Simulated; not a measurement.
A structure of germanene on germanene on germanene on germanene on germanene on germanene (facing Ge atop Ge, held by symmetry; germanene a predicted or substrate-bound sheet, here free) off equilibrium:

```xyz
12
Lattice="4.0208 0.0000 0.0000 -2.0104 3.4821 0.0000 0.0000 0.0000 38.8300" Properties=species:S:1:pos:R:3 pbc="T T T"
Ge     0.0000     2.3214     9.0000
Ge     2.0104     1.1607     9.6800
Ge     2.0104     1.1607    13.0300
Ge     0.0000     0.0000    13.7100
Ge    -2.0104     3.4821    17.0600
Ge     0.0000     2.3214    17.7400
Ge     0.0000     2.3214    21.0900
Ge     2.0104     1.1607    21.7700
Ge     2.0104     1.1607    25.1200
Ge     2.0104     3.4821    25.8000
Ge     2.0104     3.4821    29.1500
Ge     0.0000     2.3214    29.8300
```

Level of theory: PBE+D3(BJ) (plane waves to 420 eV, PAW). Scalar-relativistic, without spin–orbit coupling. Its k-point mesh 12×12×1, Fermi–Dirac width 0.05 eV. A dipole correction is on.

**Question.** What forces act on the atoms (eV/Å, in the order given)?

**Answer.** 
```
atom     Fx     Fy      Fz
----  -----  -----  ------
Ge1   0.000  0.000  -0.083
Ge2   0.000  0.000   0.624
Ge3   0.000  0.000  -0.618
Ge4   0.000  0.000   0.694
Ge5   0.000  0.000  -0.704
Ge6   0.000  0.000   0.719
Ge7   0.000  0.000  -0.719
Ge8   0.000  0.000   0.704
Ge9   0.000  0.000  -0.694
Ge10  0.000  0.000   0.618
Ge11  0.000  0.000  -0.624
Ge12  0.000  0.000   0.083
```
